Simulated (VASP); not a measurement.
# GaN: shear stress against shear

GaN (wurtzite, P6_3mc, 11.115 Å³/atom and stress up to 0.24 GPa in the relaxed cell, c along z) under an engineering shear γ in the xy plane. LDA in VASP (plane waves, PAW), 600 eV, 12×12×6 Γ-centred mesh, Gaussian smearing 0.05 eV; ions are relaxed, or left where forces stay under 0.02 eV/Å, within the symmetry of each cell. Stress is positive for a compressed cell.

Here s stands for strain and y for shear stress.

```
strain (%)  shear stress (GPa)
----------  ------------------
0.00                      0.00
0.50                     -0.57
1.00                     -1.15
1.50                     -1.71
3.00                         ?
```

Using a straight line, estimate the missing y at s = 3.00 from the other rows, showing the fit.

Means: s 0.75000, y -0.857. About the means, the sum of products is -1.4275 and the sum of squares of s is 1.2500; the slope is their ratio. Least squares gives y = -0.001 - 1.1420·s. Residuals (row less fit): 0.001, 0.002, -0.007, 0.004; standard error 0.006 (degrees of freedom: 2). The slope gives the elastic constant C66 = 114.2 ± 0.5 GPa (± standard error of the fit, which holds the terms cut off). At the withheld row, y = -0.001 - 1.1420 × 3.0 = -3.427 GPa. The calculation gives -3.39 GPa, 0.037 GPa above the prediction (1.1 % of the range of y in the table). The row lies outside the fitted rows, so this is an extrapolation. The scatter of the fitted rows lies at the last printed digit.

A polynomial of degree 3 through the 6 other runs of the series gives -3.44 there. Rows are the converged runs of the series near zero and its far end, less any whose ions stayed unrelaxed beside relaxed ones; series whose fitted rows scatter by over a few per cent of the range, as at a crossing or softening among them, aren't shown in this form. Most that stay on the fit to the last digits aren't either.
